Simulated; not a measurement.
Si (I4_1/amd), r2SCAN with spin-orbit coupling, rigid bands: Condition of this run: biaxial stress in (001) of 5.4 GPa (compression positive) (the target of the relaxation). band gap 0.37 eV, N_c = 2.01e19 cm⁻³ and N_v = 9.83e18 cm⁻³ at 300 K, conductivity masses along y (a = (0.00, 2.64, 2.78) Å; b = (2.64, 0.00, 2.78) Å; c = (2.64, 2.64, 0.00) Å) of 0.332 mₑ (electrons) and 0.260 mₑ (holes). Take k_BT = 0.02585 eV.

Find the intrinsic carrier density and the intrinsic Fermi level.

n_i = √(N_c N_v) exp(−E_g/2k_BT) = 1.41e19 × exp(−7.16) = 1.1e16 cm⁻³. The level lies (k_BT/2) ln(N_v/N_c) = -9 meV from mid-gap (positive towards the conduction band). Each 0.1 eV added to the gap lowers n_i by a factor of 6.9.

What built-in voltage has an abrupt junction with N_A = 1e17 and N_D = 1e18 cm⁻³, all dopants ionised?

V_bi = E_g/e − (k_BT/e) ln(N_c N_v/(N_A N_D)) = 0.37 − 0.02585 × 7.59 = 0.17 V. It follows the computed gap one for one.

What thermal injection velocity √(2k_BT/πm) limits a ballistic channel along the direction named?

9.34e6 cm/s for electrons and 1.06e7 cm/s for holes, a ratio of √(m_h/m_e) = 0.885, for dilute carriers.

Rigid, parabolic bands with the computed gap; masses take one relaxation time for all states. Geometry: cell and atoms relaxed with PBEsol.
